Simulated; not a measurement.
Consider the energy of the reaction as written. Reaction: cell C + cell D → cell A + cell B. Negative: the products are lower in energy.

Cell A: a slab of Ag (fcc, Fm-3m) cut along (100), 25 atoms, square cell of 5.87 Å (34.4 Å²), symmetry P4mm within 0.02 Å, 12.1 Å thick under 16 Å of vacuum, in-plane vectors held at the crystal's; planes from bottom to top: Ag4 × 6 | Cl, its two faces unlike (dipole correction applied); added, foreign or displaced atoms, above the top plane: Cl bound to 4 Ag at 2.75 Å; spin state with PBE: run without spin, k-point mesh 8×8×1.
```yaml
crystal:
  lattice:
    - [5.86595, 0.00000, 0.00000]
    - [0.00000, 5.86595, 0.00000]
    - [0.00000, 0.00000, 28.11568]
  atoms:
    - { symbol: Ag, position: [0.25000, 0.25000, 0.28547] }
    - { symbol: Ag, position: [0.75000, 0.25000, 0.28571] }
    - { symbol: Ag, position: [0.25000, 0.75000, 0.28571] }
    - { symbol: Ag, position: [0.75000, 0.75000, 0.28584] }
    - { symbol: Ag, position: [0.00043, 0.00043, 0.35799] }
    - { symbol: Ag, position: [0.49957, 0.00043, 0.35799] }
    - { symbol: Ag, position: [0.00043, 0.49957, 0.35799] }
    - { symbol: Ag, position: [0.49957, 0.49957, 0.35799] }
    - { symbol: Ag, position: [0.25000, 0.25000, 0.43235] }
    - { symbol: Ag, position: [0.75000, 0.25000, 0.43178] }
    - { symbol: Ag, position: [0.25000, 0.75000, 0.43178] }
    - { symbol: Ag, position: [0.75000, 0.75000, 0.43166] }
    - { symbol: Ag, position: [0.99840, 0.99840, 0.50572] }
    - { symbol: Ag, position: [0.50160, 0.99840, 0.50572] }
    - { symbol: Ag, position: [0.99840, 0.50160, 0.50572] }
    - { symbol: Ag, position: [0.50160, 0.50160, 0.50572] }
    - { symbol: Ag, position: [0.25000, 0.25000, 0.57804] }
    - { symbol: Ag, position: [0.75000, 0.25000, 0.57960] }
    - { symbol: Ag, position: [0.25000, 0.75000, 0.57960] }
    - { symbol: Ag, position: [0.75000, 0.75000, 0.58168] }
    - { symbol: Ag, position: [0.99647, 0.99647, 0.65263] }
    - { symbol: Ag, position: [0.50353, 0.99647, 0.65263] }
    - { symbol: Ag, position: [0.99647, 0.50353, 0.65263] }
    - { symbol: Ag, position: [0.50353, 0.50353, 0.65263] }
    - { symbol: Cl, position: [0.25000, 0.25000, 0.71566] }
```

Cell B: a slab of Ag (fcc, Fm-3m) cut along (111), 24 atoms, hexagonal cell of 5.87 Å (29.8 Å²), symmetry P-3m1 within 0.02 Å, 11.9 Å thick under 16 Å of vacuum, in-plane vectors held at the crystal's; planes from bottom to top: Ag4 × 6; all atoms within 0.5 Å of the crystal's sites, so no reconstruction; spin state with PBE: run without spin, k-point mesh 9×9×1.
```xyz
24
Lattice="5.8660 0.0000 0.0000 2.9330 5.0801 0.0000 0.0000 0.0000 27.9738" Properties=species:S:1:pos:R:3 pbc="T T T"
Ag     1.4665     0.8467     8.0323
Ag     4.3995     0.8467     8.0323
Ag     2.9330     3.3867     8.0323
Ag     5.8660     3.3867     8.0323
Ag     5.8660     1.6934    10.4136
Ag     2.9330     1.6934    10.4136
Ag     7.3324     4.2334    10.4136
Ag     4.3995     4.2334    10.4136
Ag     0.0000     0.0000    12.7929
Ag     2.9330     0.0000    12.7929
Ag     1.4665     2.5400    12.7929
Ag     4.3995     2.5400    12.7929
Ag     1.4665     0.8467    15.1809
Ag     4.3995     0.8467    15.1809
Ag     2.9330     3.3867    15.1809
Ag     5.8660     3.3867    15.1809
Ag     5.8660     1.6934    17.5602
Ag     2.9330     1.6934    17.5602
Ag     7.3324     4.2334    17.5602
Ag     4.3995     4.2334    17.5602
Ag     0.0000     0.0000    19.9415
Ag     2.9330     0.0000    19.9415
Ag     1.4665     2.5400    19.9415
Ag     4.3995     2.5400    19.9415
```

Cell C: a slab of Ag (fcc, Fm-3m) cut along (111), 25 atoms, hexagonal cell of 5.87 Å (29.8 Å²), symmetry P3m1 within 0.02 Å, 13.9 Å thick under 16 Å of vacuum, in-plane vectors held at the crystal's; planes from bottom to top: Ag4 × 6 | Cl, its two faces unlike (dipole correction applied); added, foreign or displaced atoms, above the top plane: Cl bound to 3 Ag at 2.64 Å; spin state with PBE: run without spin, k-point mesh 9×9×1.
```xyz
25
Lattice="5.8660 0.0000 0.0000 2.9330 5.0801 0.0000 0.0000 0.0000 30.0041" Properties=species:S:1:pos:R:3 pbc="T T T"
Ag     1.4665     0.8467     8.0324
Ag     4.3995     0.8473     8.0357
Ag     2.9335     3.3864     8.0357
Ag     5.8654     3.3864     8.0357
Ag     5.8656     1.6935    10.4150
Ag     2.9333     1.6935    10.4150
Ag     7.3324     4.2334    10.4181
Ag     4.3995     4.2330    10.4150
Ag     0.0006     0.0003    12.7928
Ag     2.9324     0.0003    12.7928
Ag     1.4665     2.5394    12.7928
Ag     4.3995     2.5400    12.7994
Ag     1.4665     0.8467    15.1757
Ag     4.3995     0.8398    15.1842
Ag     2.9270     3.3902    15.1842
Ag     5.8720     3.3902    15.1842
Ag     5.8739     1.6888    17.5517
Ag     2.9250     1.6888    17.5517
Ag     7.3324     4.2334    17.6287
Ag     4.3995     4.2426    17.5517
Ag    -0.0267    -0.0154    19.9606
Ag     2.9596    -0.0154    19.9606
Ag     1.4665     2.5708    19.9606
Ag     4.3995     2.5400    19.8578
Cl     1.4665     0.8467    21.9577
```

Cell D: a slab of Ag (fcc, Fm-3m) cut along (100), 24 atoms, square cell of 5.87 Å (34.4 Å²), symmetry P4/nmm within 0.02 Å, 10.3 Å thick under 16 Å of vacuum, in-plane vectors held at the crystal's; planes from bottom to top: Ag4 × 6; all atoms within 0.5 Å of the crystal's sites, so no reconstruction; spin state with PBE: run without spin, k-point mesh 8×8×1.
```xyz
24
Lattice="5.8660 0.0000 0.0000 0.0000 5.8660 0.0000 0.0000 0.0000 26.3696" Properties=species:S:1:pos:R:3 pbc="T T T"
Ag     1.4665     1.4665     8.0330
Ag     4.3995     1.4665     8.0330
Ag     1.4665     4.3995     8.0330
Ag     4.3995     4.3995     8.0330
Ag     0.0000     0.0000    10.0668
Ag     2.9330     0.0000    10.0668
Ag     0.0000     2.9330    10.0668
Ag     2.9330     2.9330    10.0668
Ag     1.4665     1.4665    12.1449
Ag     4.3995     1.4665    12.1449
Ag     1.4665     4.3995    12.1449
Ag     4.3995     4.3995    12.1449
Ag     0.0000     0.0000    14.2247
Ag     2.9330     0.0000    14.2247
Ag     0.0000     2.9330    14.2247
Ag     2.9330     2.9330    14.2247
Ag     1.4665     1.4665    16.3029
Ag     4.3995     1.4665    16.3029
Ag     1.4665     4.3995    16.3029
Ag     4.3995     4.3995    16.3029
Ag     0.0000     0.0000    18.3367
Ag     2.9330     0.0000    18.3367
Ag     0.0000     2.9330    18.3367
Ag     2.9330     2.9330    18.3367
```

All numbers come from an electronic-structure code, plane waves with PAW, the program's default PAW set, cutoff 420 eV, 500 eV for r2SCAN. The structures are at rest with PBE, within the held lattices; other levels are single points on them. Neutral cells; Fermi-Dirac smearing of at most 0.10 eV in the solids, energies taken to zero width. The lattices are those relaxed with PBE, so at other levels the solids can be strained, which adds to the spread. Larger cells are relaxed from a start prepared with the learned potential CHGNet till forces fall under 0.03 eV/Å, which some starts already meet. A dispersion term (D3(BJ), or D4 for r2SCAN) was computed beside these levels and is taken off wherever the name lacks it. The PAW files were made for PBE and serve at the other functionals too. Space groups of crystals are read within 0.01 Å. No zero-point or thermal terms. No structure search was made; lower ones may exist. No correction for cell size. The cells' k-point meshes differ in density, so the last digit is unsettled. Cell A has symmetry P4mm within 0.02 Å and got no random move, so less symmetric positions, which may lie lower, weren't tried. Cell C has symmetry P3m1 within 0.02 Å and got no random move, so less symmetric positions, which may lie lower, weren't tried.

Problem. What value does PBE give?

Solution. -0.19 eV, for cell C + cell D → cell A + cell B.

Problem. What do the other levels give, and how wide is the spread?

Solution. 
| Functional | value (eV) | less PBE |
|---|---|---|
| r2SCAN | -0.21 | -0.02 |

The levels shown span only 0.02 eV, too little to tell them apart.
